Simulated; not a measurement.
The reference is PtSb2 (space group Pa-3, No. 205).

```yaml
crystal:
  lattice:
    - [6.46312, 0.00000, 0.00000]
    - [0.00000, 6.46312, 0.00000]
    - [0.00000, 0.00000, 6.46312]
  atoms:
    - { symbol: Sb, position: [0.37456, 0.12544, 0.87456] }
    - { symbol: Sb, position: [0.62544, 0.87456, 0.12544] }
    - { symbol: Sb, position: [0.12544, 0.87456, 0.37456] }
    - { symbol: Sb, position: [0.87456, 0.12544, 0.62544] }
    - { symbol: Sb, position: [0.87456, 0.37456, 0.12544] }
    - { symbol: Sb, position: [0.12544, 0.62544, 0.87456] }
    - { symbol: Sb, position: [0.62544, 0.62544, 0.62544] }
    - { symbol: Sb, position: [0.37456, 0.37456, 0.37456] }
    - { symbol: Pt, position: [0.00000, 0.50000, 0.50000] }
    - { symbol: Pt, position: [0.50000, 0.50000, 0.00000] }
    - { symbol: Pt, position: [0.50000, 0.00000, 0.50000] }
    - { symbol: Pt, position: [0.00000, 0.00000, 0.00000] }
```

Level of theory: plane-wave PAW DFT at the PBEsol level (unnamed code 420 eV), scalar-relativistic without spin-orbit coupling.

For the base:

| Property | Result |
|---|---|
| Shortest interatomic distance | 2.679 Å |
| Gap character | absent |

Now apply this change: a hydrostatic pressure of 10 GPa.

Q: What happens to the shortest interatomic distance?

A: The shortest interatomic distance drops by 0.0622 Å, from 2.679 Å to 2.616 Å.

Q: What happens to the electron mass?

A: The electron mass (degenerate bands, along [100]) comes out as 0.59, 0.64, 2.6 mₑ (at Γ).

Q: What does the calculation give for the gap character after the change?

A: The gap character goes from absent to indirect, M–Γ (33 % along) → Γ. This gap is only about 0.07 eV, read from the points of a 6×6×6 mesh, so a finer mesh or spin-orbit coupling could shift its edges or close it.

Real PtSb2 is a narrow-gap semiconductor at ambient pressure; the missing gap of the base is a result of this level of theory. Spin-orbit coupling, missing from the scalar runs, can matter with Pt and Sb. Load acts through the strain it causes; cell and atoms are relaxed under it. Effective masses come from finite differences of ±0.01 Å⁻¹. No phonon test of stability was made. No other phases were tried under pressure. All final runs are without spin polarisation.
